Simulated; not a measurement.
**Amorphous Zr20O42Sn**

A CHGNet melt-quench gave the starting glass, which DFT then relaxed. O atoms were pushed apart under 1.9 Å during the dynamics, to hinder bonds among them. The hot cell started wider than the set density and was brought back towards it in steps. It is the lowest in DFT energy of 2 quenches. It is a model cell: composition and starting density were chosen by hand, and all elements were melted together. No dispersion term was used.

Methods: PBE, scalar-relativistic without spin-orbit coupling; r2SCAN, scalar-relativistic without spin-orbit coupling; HSE06, scalar-relativistic without spin-orbit coupling. Geometry, pressure, stress and energy are those of the PBE run. Its sampling: a 2×2×2 Γ-centred mesh; Fermi-Dirac width 0.02 eV; no spin polarisation. Other functionals are single points at the zone centre (r2SCAN at 500 eV; exact exchange cut at the cell's faces), free to take moments where seeds were set. At PBE the levels at the filled edge of the gap are localised (band-tail or defect states).

| Item | Value |
|---|---|
| Number of atoms in the cell | 63 |
| Density (volume relaxed, without dispersion) | 5.49 g/cm³ |
| Volume per atom | 12.57 Å³ |
| Pressure on a 2×2×2 Γ-centred mesh | -0.02 GPa |
| Largest force and stress component on that mesh (the relaxation ran on the zone centre alone) | 0.13 eV/Å and 0.2 GPa |
| Energy relative to monoclinic ZrO2 + rutile SnO2 (lowest mix at this level among the phases computed, not always the ambient ones) | 159 meV/atom |
| Level gap on a 2×2×2 Γ-centred mesh (PBE) | 3.63 eV |
| Level gap at the zone centre (PBE) | 3.68 eV |
| Level gap at the zone centre (r2SCAN) | 4.16 eV |
| Level gap at the zone centre (HSE06) | 5.24 eV |

Neighbours within Zr-Zr 3.41 Å, Zr-O 2.84 Å, Zr-Sn 3.23 Å, O-O 1.58 Å, O-Sn 2.46 Å, Sn-Sn 3.06 Å count as bonded. Two cations that share two anions don't count as bonded, nor two that share one unless they lie closer than Zr-Zr 3.32 Å, Zr-Sn 3.15 Å, Sn-Sn 2.97 Å.

The mean coordination of Zr by anions is 6.95 (1 with 5, 5 with 6, 8 with 7, 6 with 8) and the mean coordination of O is 3.45 (1 with 2, 22 with 3, 18 with 4, 1 with 5). The mean coordination of Sn by anions is 6.00 (1 with 6) and the mean Zr-O bond is 2.206 Å (spread 0.170 Å, 139 counted). The mean O-Sn bond comes out as 2.089 Å (spread 0.044 Å, 6 counted).

Its density started from a set value of 5.34 g/cm³. Cooling (nominally 380 K/ps over its main leg) ran many orders faster than in experiment, which tends to leave more defects and strain. Values belong to this one cell and scatter from quench to quench. Volume and shape were free in the relaxation. On a 2×2×2 Γ-centred mesh force components of up to 0.13 eV/Å stay, since the relaxation ran on the zone centre alone.
